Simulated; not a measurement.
Consider Al₂Au (space group Fm-3m, No. 225; relaxed with 0.1 eV smearing).

```
CELL_PARAMETERS angstrom
      0.00000     3.03053     3.03053
      3.03053     0.00000     3.03053
      3.03053     3.03053     0.00000
ATOMIC_POSITIONS crystal
  Al 0.25000 0.25000 0.25000
  Al 0.75000 0.75000 0.75000
  Au 0.00000 0.00000 0.00000
```

Cartesian axes are those of the cell as printed.

Computed with PBE, PAW, 420 eV (without spin-orbit coupling).

Before the change:

| Item | Value |
|---|---|
| Pressure | 0.0 GPa |

Perturbation: uniaxial strain ε_zz = −3.00 %, all other strain components held at zero, atoms relaxed at fixed cell.

Q: Predict the new pressure.

A: The pressure (mean of the normal stresses, compression positive) goes from zero to 3.4 GPa.

Q: How does this affect the energy relative to the base?

A: The energy rises by 7.8 meV/atom.

Stability against distortions was not tested.
